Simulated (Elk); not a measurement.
Short convergence ladders for InP (R3m, 2 atoms in the cell)

```xyz
2
Lattice="0.0000 2.9262 2.9262 2.9262 0.0000 2.9262 2.9262 2.9262 0.0000" Properties=species:S:1:pos:R:3 pbc="T T T"
In     0.0289     0.0289     0.0289
P      1.4631     1.4631     1.4631
```

Base method: LDA (PW92), all-electron FP-LAPW, Elk's shipped species files, default APW+lo basis run with Elk 10.2.4.

Base settings: xctype = 3; rgkmax = 7; stype = 3; swidth = 0.000734986 Ha; ngridk = 3 3 3; rmtscf = 0.92.

**The density cutoff**

The second cell is the first with its lattice scaled by 0.98.

The mesh stays at the base's, so the ladder's end is converged at best in this setting alone.

Only quantities that move along the ladder and can be compared are tabulated; the gap is left out on so coarse a mesh.

```csv
gmaxvr,free energy less the last step's (meV/atom),energy of the compressed cell less the first (meV/atom)
6.3 1/bohr,-18.80,22.82
7.1 1/bohr,-3.36,24.81
7.8 1/bohr,0.34,24.79
9 1/bohr,0.36,24.86
10 1/bohr,0.33,24.87
11 1/bohr,0.07,24.84
12.7 1/bohr,0.00,24.83
```

Coarsest gmaxvr that holds the energy of the compressed cell less the first within 0.5 meV/atom of the last step, with all finer ones: 7.1 1/bohr; the step before is off by 2.0 meV/atom.

Coarsest gmaxvr that holds the free energy within 1 meV/atom of the last step, with all finer ones: 7.8 1/bohr; the step before is off by 3.4 meV/atom.

The energy difference between the two cells stays within 1 meV/atom of the last step's from 7.1 1/bohr on, the total only from 7.8 1/bohr on: much of the error is common to both cells and cancels.

**The setting lmaxapw**

The mesh stays at the base's, so the ladder's end is converged at best in this setting alone.

Only quantities that move along the ladder and can be compared are tabulated; the gap is left out on so coarse a mesh.

| lmaxapw | free energy less the last step's (meV/atom) |
|---|---|
| 6 | -8.44 |
| 7 | -2.29 |
| 9 | -0.06 |
| 10 | -0.01 |
| 12 | 0.00 |
| 14 | 0.00 |

Coarsest lmaxapw that holds the free energy within 0.5 meV/atom of the last step, with all finer ones: 9; the step before is off by 2.3 meV/atom.

**The setting lmaxo**

The mesh stays at the base's, so the ladder's end is converged at best in this setting alone.

Only quantities that move along the ladder and can be compared are tabulated; the gap is left out on so coarse a mesh.

```tsv
lmaxo	free energy less the last step's (meV/atom)
3	11.78
4	2.64
5	1.12
7	-0.20
8	0.00
```

Coarsest lmaxo that holds the free energy within 1 meV/atom of the last step, with all finer ones: 7; the step before is off by 1.1 meV/atom.

On the base run: the starting cell has typed, rounded lattice constants, without a prior relaxation at this level. Its lattice was rescaled by up to half a per cent. One atom was moved a little off its site on purpose. Values depend on the basis (sphere radii, cutoffs, local orbitals), which need not be converged.

Left out of this page: 2 runs of the series outside the window shown, repeating another row's setting, or not comparable.
